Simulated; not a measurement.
A 54-atom cell of (Ga,In)P started in the zinc blende structure, site fractions Ga 0.556, In 0.444, short-range order 0.00 among the nearest mixed sites of the first mixed sublattice (0 is random, a negative value favours unlike neighbours), space group P1 at the end. The mixed sublattice has 27 sites.

The mixing enthalpy is taken against the end members in the zinc blende type, relaxed in the same cell and mesh.

These are PBE (plane waves to 420 eV, PAW) values and carry that method's errors. No spin–orbit coupling; PBE gaps are too small against experiment. Its k-point mesh 2×2×2 shifted by 0.5, 0.5, 0.5, Fermi–Dirac width 0.01 eV.

| cell | energy at zero smearing (eV) |
|---|---|
| GaP | -122568.116 |
| InP | -171558.240 |
| Ga5In4P9 | -144340.100 |

Question: Work out the mixing enthalpy per mixed site and the interaction parameter Ω of a regular solution.

Answer: With x = 12/27 of the second end member, ΔH = [-144340.100 − 15/27 × (-122568.116) − 12/27 × (-171558.240)] / 27 = 52.0 meV against the separate end members. Ω = ΔH / x(1 − x) = 211 meV, which puts the top of the miscibility gap of this model at Ω / 2k = 1220 K.
